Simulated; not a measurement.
The starting structures come from a database of crystals and need not be the phases stable at ambient conditions.

**Evanescent states of CaS (Fm-3m, rock salt, not sure to be the ambient phase, 2 atoms a cell, 23.2 Å³ an atom, -2 GPa at this level) along the normal of (001)**

Calculation: PBEsol (plane waves, PAW).

The gap is the functional's own, uncorrected, and κ follows it; spin-orbit coupling is left out.

Energies count from the valence-band top; κ is the least over a 8×8 mesh across the current.

```tsv
E (eV)	κ (1/Å)	where
0.06	0.058	Γ
0.18	0.098	Γ
0.30	0.124	Γ
0.42	0.143	Γ
0.54	___	Γ
0.66	___	Γ
0.78	___	Γ
0.90	___	Γ
1.02	___	Γ
1.14	___	Γ
1.26	___	Γ
1.38	___	Γ
1.50	___	Γ
1.62	___	off Γ
1.74	___	off Γ
1.86	0.169	off Γ
1.98	0.143	off Γ
2.10	0.108	off Γ
2.22	0.050	off Γ
```

Q: What belongs in the gaps?

A: 
- 0.54, κ (1/Å): 0.159
- 0.66, κ (1/Å): 0.171
- 0.78, κ (1/Å): 0.182
- 0.90, κ (1/Å): 0.191
- 1.02, κ (1/Å): 0.198
- 1.14, κ (1/Å): 0.204
- 1.26, κ (1/Å): 0.209
- 1.38, κ (1/Å): 0.213
- 1.50, κ (1/Å): 0.216
- 1.62, κ (1/Å): 0.208
- 1.74, κ (1/Å): 0.190
